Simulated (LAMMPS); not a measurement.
Liquid films of Ni at 1990 K.

Potentials compared:
- EAM-type CuNi.eam.alloy: classical MD, pair style eam/alloy, file CuNi.eam.alloy (LAMMPS); Onat and Durukanoglu, J Phys Cond Matt, 26, 035404 (2014)
- EAM-type Ni.adp: classical MD, pair style adp, file Ni.adp (LAMMPS); Mishin et al, Acta Mater, 53, 4029 (2005)
- EAM-type NiAlH_jea.eam.alloy: classical MD, pair style eam/alloy, file NiAlH_jea.eam.alloy (LAMMPS); Moody and Baskes, Modell Sim Mater Sci Eng, 3, 289-307 (1995)
- EAM-type smf7: classical MD, pair style eam, the elements' _smf7.eam files (smf7) (LAMMPS); Foiles, Phys Rev B 32, 7685 (1985)
- EAM-type universal-3 set of Foiles, Baskes and Daw: classical MD, pair style eam, the elements' _u3.eam files (universal-3 set of Foiles, Baskes and Daw) (LAMMPS); Foiles et al, Phys Rev B, 33, 7983 (1986)
- MEAM MoCoNiVFeAlCr_2nn.meam: classical MD, pair style meam, file MoCoNiVFeAlCr_2nn.meam (LAMMPS); Wang, J., Kwon, H., Kim, H.S. et al. A neural network model for high entropy alloy design. npj Comput Mater 9, 60 (2023).
- MEAM Ni.meam: classical MD, pair style meam, file Ni.meam (LAMMPS)
- MEAM library.meam-Ni: classical MD, pair style meam, file library.meam (library.meam-Ni) (LAMMPS); Baskes, Phys Rev B, 46, 2727-2742 (1992)

```csv
potential,surface tension,excess energy,rough cost (ms per atom and simulated ps)
EAM-type CuNi.eam.alloy,2.71 ± 0.03 N/m,3.1 J/m²,1 to 3
EAM-type Ni.adp,1.38 ± 0.03 N/m,1.8 J/m²,3 to 10
EAM-type NiAlH_jea.eam.alloy,1.65 ± 0.02 N/m,2.0 J/m²,1 to 3
EAM-type smf7,0.97 ± 0.04 N/m,1.5 J/m²,0.3 to 1
"EAM-type universal-3 set of Foiles, Baskes and Daw",0.77 ± 0.03 N/m,1.3 J/m²,1 to 3
MEAM MoCoNiVFeAlCr_2nn.meam,0.93 ± 0.03 N/m,1.5 J/m²,3 to 10
MEAM Ni.meam,0.85 ± 0.04 N/m,1.7 J/m²,3 to 10
MEAM library.meam-Ni,1.18 ± 0.06 N/m,1.8 J/m²,3 to 10
```

Costs are rough: whole-run CPU time with set-up and analysis, from shared machines, in bands a factor of about three wide.

Caution: the potential MEAM library.meam-Ni is a first-neighbour MEAM set with a 4 Å cutoff, used here without a parameter file and away from the static properties it was fitted to.

Caution (row MEAM library.meam-Ni): this liquid lies under the melting point of about 2130 K that MEAM library.meam-Ni gives, so it is undercooled.

Uncertainties are statistical and leave out the potential's own error.
